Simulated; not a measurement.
zinc blende HgSe, (110) cell, strained to CdS (held in plane at the lattice of CdS): strain -5.34 and -5.35 % in plane, +5.35 % along the normal after relaxing.

```
CELL_PARAMETERS angstrom
      4.19022     0.00000     0.00000
      0.00000     5.92528     0.00000
      0.00000     0.00000     4.66373
ATOMIC_POSITIONS crystal
  Hg 0.00000 0.98610 0.00000
  Se 0.50000 0.26390 0.00000
  Hg 0.50000 0.48610 0.50000
  Se 0.00000 0.76390 0.50000
```

Values marked by level come from PBE (plane waves to 420 eV, PAW); PBE with spin-orbit coupling (plane waves to 420 eV, PAW); HSE06 (plane waves to 420 eV, PAW). Geometries and values that name no level are of the first. Values not marked SOC have no spin–orbit coupling. Its k-point mesh 7×5×7, Fermi–Dirac width 0.01 eV. HSE06 ran on meshes of its own (5×4×4); its edges and gaps are taken over the mesh and over extra points off it, mostly where PBE has its edges.

All levels ran on one geometry.

| level | mesh | gap (eV) | valence edge over the mean potential (eV) | conduction edge (eV) |
|---|---|---|---|---|
| PBE | 7×5×7 | under 0.05 | – | – |
| HSE06 | 5×4×4 | [?] | – | – |
| PBE+SOC | 7×5×7 | under 0.05 | – | – |

Question: Some entries are withheld; supply them.

Answer: 
- HSE06, gap (eV): under 0.05
